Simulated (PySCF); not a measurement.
PySCF 2.14.0, unrestricted PBE/def2-svp, df: Hg(Br)2 anion ([Br][Hg][Br]), charge -1, multiplicity 2, 3 atoms. The geometry is a generated start, not checked to be a minimum at this level.

```yaml
task: energy
method: pbe
basis: def2-svp
two_electron_scheme: density fitting
mol.max_memory: 3000 MB
mf.max_cycle: 100
mf.init_guess: minao (default)
mf.DIIS: CDIIS (default)
mf.diis_space: 8 (default)
mf.conv_tol: 1e-09 (default)
mf.grids.level: 3 (default)
effective_core_potentials: those of the basis set, past Kr
basis_functions: 96
grid_points: 64592
```

```xyz
3

Hg     0.0102    -0.0015     0.0008
Br    -0.2088     1.8902    -1.4897
Br     0.1986    -1.8887     1.4888
```

Charge -1 and multiplicity 2 are set for this test and not shown to be the ground state.

One run each on 2 threads, 1 BLAS thread. Values of level_shift (Hartree) tried: 0 (default), 0.1, 0.3, 1.

Task: Predict the course of the Fock builds along this series.

Result: Fewest Fock builds: 0 (default) with 13. The count rises to 72 at 1. All converge to one solution.

```tsv
level_shift (Hartree)	Fock builds	end
0 (default)	13	same solution
0.1	16	same solution
0.3	23	same solution
1	72	same solution
```
